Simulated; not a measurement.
Fermi-surface figures of metals: Ru (P6_3/mmc) under several functionals (unnamed code without spin-orbit coupling). The PBE cell:

```
Ru
1.0
    2.71799     0.00000     0.00000
   -1.35900     2.35385     0.00000
    0.00000     0.00000     4.30113
Ru
2
Direct
  0.33333   0.66667   0.25000
  0.66667   0.33333   0.75000
```

| Functional | cell relaxed with | volume (Å³/atom) | density of states at the Fermi level per atom | Drude plasma energy | root-mean-square Fermi velocity |
|---|---|---|---|---|---|
| PBE | PBE | 13.76 | 0.83 states/eV | 8.7 eV | 6.9 ×10⁵ m/s |
| PBEsol | PBEsol | 13.32 | 0.78 states/eV | 8.9 eV | 7.2 ×10⁵ m/s |

For the density of states at the Fermi level per atom, PBE gives 0.83 states/eV and PBEsol 0.78 states/eV: PBE lies 6 % above, on the same k-mesh.

The PBE and PBEsol rows stand on cells whose volumes differ by 3.3 %, so the difference holds the effect of the cell as well as that of the functional.

Metals at this level; values at 300 K, both spins, means over directions. As a rough test of the mesh, the Fermi surface's area from every second k point is about 4 % smaller in both runs, so much of this error should cancel between the rows. Spin-orbit coupling is left out.
